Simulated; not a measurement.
wurtzite AlN, (0001) cell, strained to AlN -3.0% (held in plane at the lattice of AlN strained by -3 %): strain -3.00 and -3.00 % in plane, +1.56 % along the normal after relaxing.

```xyz
4
Lattice="3.0363 0.0000 0.0000 -1.5181 2.6295 0.0000 0.0000 0.0000 5.0966" Properties=species:S:1:pos:R:3 pbc="T T T"
Al     0.0000     1.7530     0.0065
N      0.0000     1.7530     1.9098
Al     1.5181     0.8765     2.5548
N      1.5181     0.8765     4.4581
```

Methods: PBE (plane waves to 420 eV, PAW); r2SCAN (plane waves to 500 eV, PAW); PBE with spin-orbit coupling (plane waves to 420 eV, PAW); HSE06 (plane waves to 420 eV, PAW); HSE06 with spin-orbit coupling (plane waves to 420 eV, PAW). Geometries and values that name no level are of the first. Values not marked SOC have no spin–orbit coupling; PBE gaps are too small against experiment. Its k-point mesh 12×12×6, Fermi–Dirac width 0.01 eV. HSE06 ran on meshes of its own (9×9×4, 6×6×3); its edges and gaps are taken over the mesh and over extra points off it, mostly where PBE has its edges.

All levels ran on one geometry.

| level | mesh | gap (eV) | valence edge over the mean potential (eV) | conduction edge (eV) |
|---|---|---|---|---|
| PBE | 12×12×6 | 4.41 | 3.90 | 8.31 |
| r2SCAN | 12×12×6 | 5.07 | 3.63 | 8.70 |
| HSE06 | 9×9×4 | 5.81 | 2.94 | 8.75 |
| PBE+SOC | 12×12×6 | 4.40 | 3.90 | 8.31 |
| HSE06+SOC | 6×6×3 | 5.81 | 2.95 | 8.76 |
